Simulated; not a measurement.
# Ag, response to strain

Base system: Ag in the fcc (Cu type) structure (space group Fm-3m, No. 225; relaxed with 0.1 eV smearing).

```yaml
crystal:
  lattice:
    - [0.00000, 2.07416, 2.07416]
    - [2.07416, 0.00000, 2.07416]
    - [2.07416, 2.07416, 0.00000]
  atoms:
    - { symbol: Ag, position: [0.00000, 0.00000, 0.00000] }
```

Cartesian axes are those of the cell as printed.

Strains are applied to the cell and any free atomic positions relax; under biaxial strain the out-of-plane vector relaxes too.

Levels (PAW): PBE (420 eV, no spin-orbit coupling); PBEsol (420 eV, no SOC).

The base cell above is that of PBE; each level relaxes its own structures.

Notes on the quantities. pressure: mean of the normal stresses, compression positive.

```tsv
case	pressure, PBE	pressure, PBEsol
biaxial strain −0.84 %, plane normal [001], relaxed out of plane	0.4 GPa	(withheld)
biaxial strain +1.25 %, plane normal [001], relaxed out of plane	-0.5 GPa	(withheld)
biaxial strain +1.56 %, plane normal [110], relaxed out of plane	-1.3 GPa	-1.7 GPa
isotropic strain −4.58 %	19.2 GPa	(withheld)
isotropic strain +3.79 %	-7.3 GPa	-9.6 GPa
uniaxial strain ε_xx = −5.27 %	5.8 GPa	7.6 GPa
uniaxial strain ε_zz = −4.96 %	5.4 GPa	7.1 GPa
uniaxial strain ε_zz = −1.80 %	1.7 GPa	(withheld)
uniaxial strain ε_zz = +0.14 %	-0.1 GPa	(withheld)
strain tensor (xx, yy, zz, yz, xz, xy) = (+2.25, +0.36, −0.61, +0.69, −0.81, −0.53) %	-1.6 GPa	-2.1 GPa
strain tensor (xx, yy, zz, yz, xz, xy) = (−0.98, +0.21, +1.67, +1.66, +0.55, +0.30) %	-0.7 GPa	-0.8 GPa
strain tensor (xx, yy, zz, yz, xz, xy) = (−0.45, +0.56, −1.12, −0.63, +0.49, +1.26) %	1.0 GPa	(withheld)
```

Problem. Some entries are withheld; estimate them.

Solution. 
- biaxial strain −0.84 %, plane normal [001], relaxed out of plane, pressure, PBEsol: 0.6 GPa
- biaxial strain +1.25 %, plane normal [001], relaxed out of plane, pressure, PBEsol: -0.7 GPa
- isotropic strain −4.58 %, pressure, PBEsol: 24.9 GPa
- uniaxial strain ε_zz = −1.80 %, pressure, PBEsol: 2.3 GPa
- uniaxial strain ε_zz = +0.14 %, pressure, PBEsol: -0.2 GPa
- strain tensor (xx, yy, zz, yz, xz, xy) = (−0.45, +0.56, −1.12, −0.63, +0.49, +1.26) %, pressure, PBEsol: 1.4 GPa

The two levels differ by at most about 5.8 GPa. They put the cases in the same order.

A biaxial case was relaxed in a doubled cell and then solved in the primitive one. Whether these cells are dynamically stable was not tested.
